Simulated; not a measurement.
**NH3 on the 1x1 (100) surface of monoclinic ZrO2 (cut with top plane 2 O), one in a 1x1 cell, started at the site 'bridge O-O (span 5.4 Å)'**

Host crystal: monoclinic ZrO2, with a band gap (PBE, scalar-relativistic without spin-orbit coupling).

Computed with PBE (plane waves to 420 eV, PAW).

Set-up: 28 atoms, 9.4 Å thick at the start under the adsorbate (thin: gaps and levels are the slab's own); mesh 4x4x1; 0.01 eV smearing; dipole correction on; 12 atoms held, the rest relaxed; no symmetry held; no spin, no spin-orbit, no U, no dispersion correction. At the end it is bonded to Zr. In PBE it is, or lies within 0.03 eV of, the lowest of the starts that converged.

```json
{
  "adsorption energy against NH3(g)": "-1.24 eV",
  "gap_of_the_slab_on_its_k_mesh": "3.52 eV",
  "highest_filled_level_below_the_top_vacuum_level": "5.24 eV",
  "change_of_the_step_from_the_bottom_to_the_top_vacuum_level_against_the_clean_slab": "-2.01 eV",
  "energy_released_by_relaxation": "0.74 eV",
  "height of the binding atom over the mean of the host atoms within 0.3 Å of the top one": "0.895 Å",
  "nearest_host_atoms_of_the_binding_atom": "Zr at 2.39 Å, O at 2.87 Å, O at 2.95 Å",
  "largest_move_of_a_host_atom": "0.23 Å",
  "caution": "the clean host was not checked against rearrangement in a larger or rattled cell",
  "cost": "about 12 core-minutes (a rough figure)"
}
```

A negative adsorption energy means that the adsorbate is more stable on the surface than in its reference.
